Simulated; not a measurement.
Start from Ba in the bcc (W type) structure (space group Im-3m, No. 229; a = 5.0243 Å; relaxed with 0.1 eV smearing). Axes: x, y, z lie along the cube axes.

All numbers come from PBE (PAW, scalar-relativistic without spin-orbit coupling), earlier PAW set.

Now apply this change: biaxial strain −1.59 %, plane normal [001], relaxed out of plane (Cartesian); in-plane vectors clamped, the third vector and the atoms free.

### Question
How does this affect the in-plane stress and out-of-plane strain?

### Answer
The mean in-plane stress (compression positive) comes out as +0.1 GPa; the out-of-plane strain comes out as +2.17 %.

No phonon test of stability was made.
